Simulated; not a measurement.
**Effect of isotropic strain −3.00 % on AlN**

Consider AlN in the zinc blende structure (space group F-43m, No. 216; a = 4.342 Å).

It is then changed as follows: an isotropic linear strain of −3.00 %, atoms relaxed at fixed cell.

Calculations: LDA, no spin-orbit coupling. Settings: 13×13×13 k-points, 0.05 eV Fermi–Dirac smearing.

```tsv
quantity	base	changed	shift
volume per atom	10.23 Å³	9.34 Å³	-0.89 Å³
shortest interatomic distance	1.880 Å	1.824 Å	-0.056 Å
energy relative to the base (free energy F)	0 meV/atom	+59 meV/atom	+59 meV/atom
pressure	0.00 GPa	22.89 GPa	+22.89 GPa
band gap	3.25 eV	3.29 eV	+0.034 eV
gap character	indirect, Γ → X	indirect, Γ → X	–
mean gap deformation potential ΔEg/Δln V	–	-0.4 eV	–
width of the top valence band	2.76 eV	2.96 eV	+0.206 eV
electron mass	0.52 mₑ along k, 0.32 mₑ across (at X)	0.51 mₑ along k, 0.31 mₑ across (at X)	–
```

Final structure:

```
CELL_PARAMETERS angstrom
      0.00000     2.10600     2.10600
      2.10600     0.00000     2.10600
      2.10600     2.10600     0.00000
ATOMIC_POSITIONS crystal
  Al 0.00000 0.00000 0.00000
  N  0.25000 0.25000 0.25000
```

Effective masses come from finite differences of ±0.01 Å⁻¹. Along k means along the line from Γ to the band edge. No phonon test of stability was made. This is not the structure that AlN has at room temperature and ambient pressure.
